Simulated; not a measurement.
# What uniaxial stress, 2 GPa tension along z does to AlP

Base system: AlP in the zinc blende structure (space group F-43m, No. 216; a = 5.508 Å). Axes: x, y, z lie along the cube axes.

Perturbation: uniaxial stress, 2 GPa tension along z, with the cell and atoms free to relax against it.

Calculations: PBE (PAW, without spin-orbit coupling). k-mesh 10×10×10 (Γ-centred); smearing 0.05 eV (Fermi–Dirac).

```json
[
 {"quantity": "shortest interatomic distance", "base": "2.385 Å", "changed": "2.392 Å", "shift": "+0.007 Å"},
 {"quantity": "energy relative to the base (free energy F)", "base": "0 meV/atom", "changed": "+2.8 meV/atom", "shift": "+2.8 meV/atom"},
 {"quantity": "band gap", "base": "1.63 eV", "changed": "1.55 eV", "shift": "-0.08 eV"},
 {"quantity": "gap character", "base": "–", "changed": "indirect, Γ → X", "shift": "–"},
 {"quantity": "smallest direct gap", "base": "3.09 eV", "changed": "2.96 eV", "shift": "-0.122 eV"},
 {"quantity": "electron mass", "base": "0.81 mₑ along k, 0.25 mₑ across (at X)", "changed": "0.82 mₑ along k, 0.26 mₑ across (at X)", "shift": "–"},
 {"quantity": "valence-band top at Γ (three highest levels, from the VBM)", "base": "0.00, 0.00, 0.00 eV", "changed": "0.00, 0.00, -0.14 eV", "shift": "–"},
 {"quantity": "valley order (the lowest conduction-band minima on the path, energy above the VBM, named in the base's zone)", "base": "X along ⟨100⟩ 1.63 eV; L along ⟨111⟩ 2.72 eV; Γ 3.09 eV", "changed": "X along [010] 1.55 eV; X along [001] 1.70 eV; L along [111] 2.62 eV; Γ 2.96 eV", "shift": "–"},
 {"quantity": "strain response (xx, yy, zz)", "base": "–", "changed": "(−0.71, −0.71, +2.23) %", "shift": "–"},
 {"quantity": "secant Young's modulus along z", "base": "–", "changed": "90 GPa", "shift": "–"},
 {"quantity": "mean lateral Poisson ratio", "base": "–", "changed": "0.32", "shift": "–"}
]
```

Effective masses come from finite differences of ±0.01 Å⁻¹. Along k means along the line from Γ to the band edge. Stability under load was not tested beyond the relaxation. k-point labels follow each cell's own Brillouin zone.
